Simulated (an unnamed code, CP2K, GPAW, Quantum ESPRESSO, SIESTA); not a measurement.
**TiTe₂ (P1, 3 atoms in the cell) computed with different codes at matched settings**

Self-consistent single point, at a second geometry (lattice scaled by 0.98). First geometry:

```
TiTe2
1.0
    3.82421     0.00000     0.00000
   -1.91210     3.31186     0.00000
    0.00000     0.00000     6.71825
Ti Te
1 2
Cartesian
 -0.01730   0.00285  -0.00115
  1.92505   1.09555   5.03857
  0.00435   2.21347   1.68083
```

Shared settings, as the unnamed code writes them: kpoints.mp_grid.grid = 6 6 3; scf.occupations.method = gaussian; scf.occupations.width = 0.136 eV. Potentials and cutoffs stand in the table.

| code | model | ΔF from the first geometry (meV/atom) | pressure (GPa) | largest force (eV/Å) | cutoff |
|---|---|---|---|---|---|
| SIESTA | GGA PBE, numerical atomic orbitals TZP, PseudoDojo PBE standard norm-conserving potentials (rewritten from UPF to PSML) | 22.9 | 4.44 | 0.843 | grid 350 Ry |
| unnamed code | PBE, default PAW files | 19.8 | 3.96 | 0.739 | 420 eV |
| CP2K | PBE, GPW, DZVP-MOLOPT-SR-GTH basis, GTH-PBE potentials (GTH_POTENTIALS) | 29.0 | 5.01 | 0.817 | grid 600 Ry |
| GPAW | PBE, GPAW PAW datasets PBE (gpaw-data 1.0.1) | 18.5 | 3.76 | 0.734 | 800 eV |
| Quantum ESPRESSO | PBE, GBRV 1.5 ultrasoft (PBE) pseudopotentials | 20.8 | 4.11 | 0.764 | 50 Ry |

Size of the force on each atom (eV/Å): Sizes of forces hide their directions.

```tsv
code	Ti1	Te2	Te3
SIESTA	0.179	0.843	0.813
unnamed code	0.189	0.739	0.706
CP2K	0.195	0.817	0.784
GPAW	0.189	0.734	0.701
Quantum ESPRESSO	0.192	0.764	0.731
```

On the unnamed code's run: spin-orbit coupling is off. Spin polarisation is off, so a magnetic state, if there is one, cannot be reached.

The spread over the programs that give each value: ΔF from the first geometry within 10.5 meV/atom; pressure within 1.25 GPa; largest force within 0.109 eV/Å.

SIESTA and CP2K use small atom-centred bases, whose incompleteness enters pressures, forces and empty levels differently from a plane-wave cutoff. The unnamed code's pressure is given at a fixed set of plane waves, as the other plane-wave codes print theirs. In the pressure, CP2K (by 1.05) lies more than 1 GPa from the median of the plane-wave programs. In the force vectors, SIESTA (by 0.108) lies more than 0.08 eV/Å from the median of the plane-wave programs.

The starting cell comes from a database of computed structures (which also holds hypothetical and non-ambient phases and stackings), without a prior relaxation at this level. Its atoms were displaced at random from the sites of space group no. 164. For this run, on top of that: lattice scaled by 0.98.

Left out of this page: Elk (not drawn, or without a comparable value).

Keys are those of the unnamed code.
